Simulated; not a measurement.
SiO2: Tl on a Si site, symmetric start

The reference is a 12-atom supercell of SiO₂ in the rutile structure (space group P4_2/mnm, No. 136; a = 4.236 Å, c = 2.690 Å) at its relaxed geometry.

It is then changed as follows: a neutral Tl on a Si site, symmetric start, atoms relaxed at fixed cell.

Computed with Kohn–Sham DFT with the PBE functional, run with PAW and 420 eV plane waves, no spin-orbit coupling. Γ-centred 6×6×6 mesh, Fermi–Dirac width 0.01 eV.

| quantity | base | changed | shift |
|---|---|---|---|
| pressure | 0.0 GPa | 57.6 GPa | +57.6 GPa |
| energy gained by relaxation | – | 6.85 eV | – |
| largest displacement of a host atom from its site in the perfect cell | – | 0.24 Å | – |
| mean distance from the defect site to its nearest host atoms | 1.77 Å | 2.01 Å | +0.234 Å |

Cost of the whole job for the changed cell (relaxation, final SCF and bands): roughly 3 core-minutes.

The magnetic state is the one reached from the starting moments; the real material's order can differ, and small cells can't hold many antiferromagnetic ones. The cell is small, so the values are those of an ordered compound at a high defect concentration; dilute-limit values will differ. The mesh was chosen for an insulator and is coarse for the gapless case. The defect started on the symmetric site and kept its symmetry, so it may sit on a saddle. Seeded moments were not kept for Tl on a Si site. The defect cell is spin-polarised and ends with 0.1 μB.
